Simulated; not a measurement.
Troubleshooting the program: a failed run on NaZr2CoF11 (C2/m, 15 atoms in the cell). The aim is a self-consistent single point with DFT, LDA (PW92), plane waves, default PAW files made with PBE.

Cell that was meant: a = 5.7520 Å, b = 5.7520 Å, c = 7.9041 Å, α = 110.80°, β = 110.80°, γ = 72.68°.

Part of the input:

Input:
```yaml
    - { symbol: F, position_ang: [5.75350400, 0.00000000, 2.49445592] }
    - { symbol: F, position_ang: [0.02790600, -0.00000000, 4.59972508] }
    - { symbol: F, position_ang: [2.89070500, 0.00000000, 3.54709050] }
    - { symbol: F, position_ang: [2.09630628, -0.00000000, 0.78050179] }
kpoints:
  mp_grid:
    grid: [3, 3, 2]
```

Output, abridged:

```
Error: atoms 8 (F) and 15 (F) coincide: fractional positions [0.2675999994195917, 0.2675999994195917, 0.11001999948972264] and [0.2675999994195917, 0.2675999994195917, 0.11001999948972264] are 0.00e0 Å apart, within the symmetry tolerance 1e-5 (fractional) on every axis — remove the duplicate or separate the sites (indices count the expanded atom list at the failing check: the typed cell's during the `space_group:` round-trip, otherwise the final one with `supercell:` and `defects:` applied)
```

From the messages shown, name the fault and mend the input.

The fault is one atom entered twice; here the program stops on it instead of giving results. To fix it, remove the duplicate atom. The program stopped before any SCF iteration.

The sound input it was made from differs as follows (other fixes are possible):
```diff
-    - { symbol: F, position_ang: [2.09630628, -0.00000000, 0.78050179] }
```

With that input, the run converged in 17 iterations: free energy E − TS (on the zero of these files) -23432.3206 eV; Fermi level (on the code's own zero) 4.15 eV; pressure -9.16 GPa; largest force (vector length) 0.929 eV/Å; size of the cell's spin moment 3.00 μB (DFT, LDA (PW92), plane waves, default PAW files made with PBE).

On the sound input: the starting cell comes from a database of computed structures (which also holds hypothetical and non-ambient phases and stackings), without a prior relaxation at this level. With one magnetic atom in the cell only a parallel order is possible. With a pressure of about -9 GPa the cell is away from its equilibrium volume at this level. The program's pressure includes its estimate of the finite-basis (Pulay) stress. Without the estimate this run gives -10.01 GPa. Without a gap this mesh is coarse (it stands for a supercell whose shortest vector is 16 Å).
